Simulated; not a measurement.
The starting structures come from a database of crystals and need not be the phases stable at ambient conditions.

By PBEsol, the system below comes out a metal.

The ballistic (Sharvin) conductance counts the channels at the Fermi level: G/A = (e²/h) × channels of both spins per area.

Here is the system:

```xyz
8
Lattice="3.9728 0.0000 0.0000 0.0000 4.9765 0.0000 0.0000 -2.4882 4.3097" Properties=species:S:1:pos:R:3 pbc="T T T"
Co     0.9932     1.2502     0.7218
Co     2.9796     1.2381     3.5880
Co     2.9796    -1.2381     3.5880
Co     0.9932     3.7263     0.7218
Co     0.9932     2.4882     2.8662
Co     2.9796     0.0000     1.4436
Si     0.9932     0.0000     2.8732
Si     2.9796     2.4882     1.4366
```

Space group of this cell: P6_3/mmc. The cell is taken as given; by PBEsol its mean pressure is -12.7 GPa.

The current flows along the normal of the first two printed cell vectors, the (100) plane of the conventional cell. The calculation is non-magnetic (no spin polarization), though a compound this rich in cobalt may well be ferromagnetic, which would change the conductance and the pressure. No spin-orbit coupling; the value is a mean over 0.1 eV about the Fermi level.

Compute, with PBEsol, the ballistic conductance per area.

0.45 × 10¹⁵ S/m² for both spins.
